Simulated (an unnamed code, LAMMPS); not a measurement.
# Σ67 (776) [1-10] symmetric tilt, annealed from start 1, in Si (diamond structure)

Cell 44.77 × 15.47 × 25.78 Å, Si880, 880 atoms. Prepared with modified Tersoff potential of Kumagai et al. (Si.tersoff.mod) (LAMMPS): 40 ps at 1250 K, cooling over 40 ps and minimisation with the cell free along the normal, at the potential's lattice parameter; then scaled to the PBE one. 

Method: PBE, support functions at accuracy medium on the grid of 420 eV (PAW; the unnamed code).

Basis: localised support functions (accuracy medium) on a full density matrix. k-points: zone centre alone; occupations: Fermi-Dirac, 0.020 eV; spin polarisation not allowed. Spin-orbit coupling is left out.

Geometry partly relaxed: the largest remaining force component is 0.114 eV/Å.

energy over the perfect crystal(s), per atom: 67 meV/atom
boundary energy (mean of two; the reference samples k-space alike but not identically): 0.68 J/m²
electronic character of the cell: no gap resolved at this smearing
coordination (neighbours within 2.824 Å): 0.5 % 3-fold, 96.5 % 4-fold, 3.0 % 5-fold, 0.1 % 6-fold
Si-Si bonds, mean ± spread: 2.374 ± 0.045 Å
bond angles, mean ± spread: 108.9° ± 8.2°
pressure: 0.34 GPa
cost of the final run: very roughly 80 core-minutes, 18 SCF iterations, 18 GiB
